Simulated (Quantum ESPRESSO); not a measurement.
## Quantum ESPRESSO run on BaPbO₃ (C2/m, 10 atoms in the cell): self-consistent single point

Method: PBEsol, GBRV 1.5 ultrasoft (PBESOL) pseudopotentials (plane waves; Quantum ESPRESSO 7.5).

The input file:

```fortran
&CONTROL
    calculation = 'scf'
    prefix = 'pwscf'
    outdir = './out'
    pseudo_dir = './'
    tprnfor = .true.
    tstress = .true.
/
&SYSTEM
    ibrav = 0
    nat = 10
    ntyp = 3
    ecutwfc = 40
    ecutrho = 200
    occupations = 'smearing'
    smearing = 'gauss'
    degauss = 0.0073499
/
&ELECTRONS
    conv_thr = 1.0d-10
    mixing_beta = 0.5
/
ATOMIC_SPECIES
Ba   137.3270  ba_pbesol_v1.uspp.F.UPF
Pb   207.2000  pb_pbesol_v1.uspp.F.UPF
O     15.9990  o_pbesol_v1.2.uspp.F.UPF
ATOMIC_POSITIONS {angstrom}
Ba    2.16042618    0.00000000    4.25556315
Ba    2.16383182    0.00000000    0.02319085
Pb    0.03085650   -2.12200550    2.13937700
Pb    0.03085650    2.12200550    2.13937700
O    -0.30585723    0.00000000    1.87824464
O     4.63011523    0.00000000    2.40050936
O     4.26254500   -1.80311051    0.00000000
O     4.26254500    1.80311051    0.00000000
O     2.16212900   -1.75591711    2.13937700
O     2.16212900    1.75591711    2.13937700
K_POINTS {automatic}
3 3 4  0 0 0
CELL_PARAMETERS {angstrom}
   4.26254500    -4.24401100     0.00000000
   4.26254500     4.24401100     0.00000000
  -4.20083200     0.00000000     4.27875400
```

Output, abridged:

```
     Message from routine setup:
     using ibrav=0 with symmetry is DISCOURAGED, use correct ibrav instead
     G-vector sticks info
     --------------------
     sticks:   dense  smooth     PW     G-vecs:    dense   smooth      PW
     Sum        2061    1645    485                49971    35705    5681

     bravais-lattice index     =            0
     lattice parameter (alat)  =      11.3668  a.u.
     unit-cell volume          =    1044.6947 (a.u.)^3
     number of atoms/cell      =           10
     number of atomic types    =            3
     number of electrons       =        84.00
     number of Kohn-Sham states=           50
     kinetic-energy cutoff     =      40.0000  Ry
     charge density cutoff     =     200.0000  Ry
     scf convergence threshold =      1.0E-10
     mixing beta               =       0.5000
     number of iterations used =            8  plain     mixing
     Exchange-correlation= SLA  PW   PSX  PSC
                           (   1   4  10   8   0   0   0)

     crystal axes: (cart. coord. in units of alat)
               a(1) = (   0.708646  -0.705564   0.000000 )
               a(2) = (   0.708646   0.705564   0.000000 )
               a(3) = (  -0.698386   0.000000   0.711340 )

     reciprocal axes: (cart. coord. in units 2 pi/alat)
               b(1) = (  0.705571 -0.708652  0.692722 )
               b(2) = (  0.705571  0.708652  0.692722 )
               b(3) = ( -0.000000  0.000000  1.405797 )

     ./ba_pbesol_v1.uspp.F.UPF
     Pseudo is Ultrasoft + core correction, Zval = 10.0
     Using radial grid of  907 points,  7 beta functions with:
     Q(r) pseudized with  6 coefficients,  rinner =    1.700   1.700   1.700
                                                       1.700   1.700   1.700
                                                       1.700

     ./pb_pbesol_v1.uspp.F.UPF
     Pseudo is Ultrasoft + core correction, Zval = 14.0
     Using radial grid of  899 points,  6 beta functions with:
     Q(r) pseudized with  6 coefficients,  rinner =    1.000   1.000   1.000
                                                       1.000   1.000

     ./o_pbesol_v1.2.uspp.F.UPF
     Pseudo is Ultrasoft + core correction, Zval =  6.0
     Using radial grid of  737 points,  5 beta functions with:
     Q(r) pseudized with  8 coefficients,  rinner =    0.900   0.900   0.900
                                                       0.900   0.900

     atomic species   valence    mass     pseudopotential
     Ba               10.00   137.32700     Ba( 1.00)
     Pb               14.00   207.20000     Pb( 1.00)
     O                 6.00    15.99900     O ( 1.00)

      4 Sym. Ops., with inversion, found

   Cartesian axes

     site n.     atom                  positions (alat units)
         1        Ba     tau(   1) = (   0.3591697   0.0000000   0.7074850  )
         2        Ba     tau(   2) = (   0.3597358   0.0000000   0.0038555  )
         3        Pb     tau(   3) = (   0.0051299  -0.3527822   0.3556702  )
         4        Pb     tau(   4) = (   0.0051299   0.3527822   0.3556702  )
         5        O      tau(   5) = (  -0.0508486   0.0000000   0.3122571  )
         6        O      tau(   6) = (   0.7697541   0.0000000   0.3990833  )
         7        O      tau(   7) = (   0.7086457  -0.2997661   0.0000000  )
         8        O      tau(   8) = (   0.7086457   0.2997661   0.0000000  )
         9        O      tau(   9) = (   0.3594527  -0.2919202   0.3556702  )
        10        O      tau(  10) = (   0.3594527   0.2919202   0.3556702  )

     number of k points=    14  Gaussian smearing, width (Ry)=  0.0073
                       cart. coord. in units 2pi/alat
        k(    1) = (   0.0000000   0.0000000   0.0000000), wk =   0.0555556
        k(    2) = (   0.0000000   0.0000000   0.3514491), wk =   0.1111111
        k(    3) = (   0.0000000   0.0000000  -0.7028983), wk =   0.0555556
   [... 11 lines left out ...]

     Dense  grid:    49971 G-vectors     FFT dimensions: (  54,  54,  54)

     Smooth grid:    35705 G-vectors     FFT dimensions: (  45,  45,  45)

     Initial potential from superposition of free atoms

     starting charge      83.9681, renormalised to      84.0000

     negative rho (up, down):  2.247E-01 0.000E+00

     Self-consistent Calculation

     iteration #  1     ecut=    40.00 Ry     beta= 0.50
     Davidson diagonalization with overlap
     ethr =  1.00E-02,  avg # of iterations =  2.0

     negative rho (up, down):  2.172E-01 0.000E+00

     total energy              =    -661.02848394 Ry
     estimated scf accuracy    <       2.37229132 Ry

     iteration #  2     ecut=    40.00 Ry     beta= 0.50
     Davidson diagonalization with overlap
     ethr =  2.82E-03,  avg # of iterations =  2.3

     negative rho (up, down):  2.156E-01 0.000E+00

     total energy              =    -661.77677116 Ry
     estimated scf accuracy    <       0.87742254 Ry

     iteration #  3     ecut=    40.00 Ry     beta= 0.50
     Davidson diagonalization with overlap
     ethr =  1.04E-03,  avg # of iterations =  2.0

     negative rho (up, down):  2.119E-01 0.000E+00

     total energy              =    -661.90433009 Ry
     estimated scf accuracy    <       0.02109713 Ry

   [... 9 blocks of this kind left out ...]

     iteration # 13     ecut=    40.00 Ry     beta= 0.50
     Davidson diagonalization with overlap
     ethr =  2.07E-13,  avg # of iterations = 14.7

     negative rho (up, down):  2.112E-01 0.000E+00

     total energy              =    -661.90964076 Ry
     estimated scf accuracy    <          7.4E-10 Ry

     iteration # 14     ecut=    40.00 Ry     beta= 0.50
     Davidson diagonalization with overlap
     ethr =  2.07E-13,  avg # of iterations =  3.4

     negative rho (up, down):  2.112E-01 0.000E+00

     End of self-consistent calculation

          k = 0.0000 0.0000 0.0000 (  4509 PWs)   bands (ev):

   -15.4532 -15.3184  -8.2353  -8.2090  -7.9135  -6.8905  -6.8385  -6.7646
    -6.1277  -6.1261  -5.8185  -5.8139  -5.8036  -5.7196  -5.7150  -5.7002
    -3.5779  -3.5026  -1.0065  -0.8199  -0.6915  -0.6820  -0.6580  -0.5845
     0.1524   5.1920   5.2913   5.4087   6.7028   8.0943   8.1159   8.1430
     8.1455   8.2834   8.4456   8.7361   8.7503   8.8370   8.8843   8.9653
     9.1272   9.2733   9.5477  14.0453  14.4052  14.4077  14.5443  15.1500
    15.5234  16.2612

          k = 0.0000 0.0000 0.3514 (  4477 PWs)   bands (ev):

   -15.4244 -15.3378  -8.2044  -8.1637  -7.7058  -7.6208  -6.8781  -6.8775
    -6.1280  -5.8006  -5.7835  -5.7767  -5.7379  -5.7377  -5.7045  -5.1626
    -4.3712  -3.5053  -0.8950  -0.7737  -0.5950  -0.5655  -0.5368  -0.4642
     0.9071   4.3187   5.2358   5.2450   7.3793   7.4727   7.5262   7.9095
     8.0202   8.1810   8.2943   8.3209   8.6200   8.6366   8.7487   8.7831
     8.9890   9.1500  10.5908  14.1945  14.9477  14.9940  15.2228  15.8308
    15.9046  16.9507

   [... 12 blocks of this kind left out ...]

     the Fermi energy is     9.4284 ev

!    total energy              =    -661.90964076 Ry
     estimated scf accuracy    <          2.7E-12 Ry
     smearing contrib. (-TS)   =      -0.00006245 Ry
     internal energy E=F+TS    =    -661.90957831 Ry

     The total energy is F=E-TS. E is the sum of the following terms:
     one-electron contribution =    -120.17931429 Ry
     hartree contribution      =     122.29096258 Ry
     xc contribution           =    -225.15073676 Ry
     ewald contribution        =    -438.87048984 Ry

     convergence has been achieved in  14 iterations

     negative rho (up, down):  2.112E-01 0.000E+00

     Forces acting on atoms (cartesian axes, Ry/au):

     atom    1 type  1   force =     0.00084055    0.00000000    0.00087979
     atom    2 type  1   force =    -0.00084055    0.00000000   -0.00087979
     atom    3 type  2   force =     0.00000000    0.00000000    0.00000000
     atom    4 type  2   force =     0.00000000    0.00000000    0.00000000
     atom    5 type  3   force =     0.00020942    0.00000000   -0.00075973
     atom    6 type  3   force =    -0.00020942    0.00000000    0.00075973
     atom    7 type  3   force =     0.00000000   -0.00089119    0.00000000
     atom    8 type  3   force =     0.00000000    0.00089119    0.00000000
     atom    9 type  3   force =     0.00000000   -0.00043583    0.00000000
     atom   10 type  3   force =     0.00000000    0.00043583    0.00000000

     Total force =     0.002484     Total SCF correction =     0.000000

     negative rho (up, down):  2.112E-01 0.000E+00
          total   stress  (Ry/bohr**3)                   (kbar)     P=       16.19
   0.00011260   0.00000000   0.00000246           16.56        0.00        0.36
   0.00000000   0.00009972   0.00000000            0.00       14.67        0.00
   0.00000246   0.00000000   0.00011776            0.36        0.00       17.32

   JOB DONE.
```

The run converged in 14 iterations.

The starting cell comes from a database of computed structures (which also holds hypothetical and non-ambient phases and stackings), without a prior relaxation at this level. Its lattice was rescaled by a random factor within 2.5 % of one.

Cost on one core of a shared machine: roughly 4 min.
